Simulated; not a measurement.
For ScCl₃ (R-3, No. 148), PBE-D3(BJ) (plane waves, PAW) gives:

| Quantity | Result |
|---|---|
| lattice parameter a | 6.350 Å |
| c axis length | 17.717 Å |
| enthalpy of formation | -2.266 eV/atom |

Question: What does r²SCAN (plane waves, PAW) give for the same quantities?

Answer: 
- lattice constant a: 6.412 Å (grows by 1.0 %)
- lattice parameter c: 18.301 Å (rises by 3.3 %)
- formation enthalpy: -2.455 eV/atom (moves by -0.189 eV/atom)

Changes are worked out from the printed values.

Unless a cell is named, each level is at its own relaxed cell (PBE-D3(BJ) 25.78, r²SCAN 27.15 Å³/atom).

The program's density-functional and Hartree–Fock values are scalar-relativistic unless marked +SOC, with PAW data made under PBE.
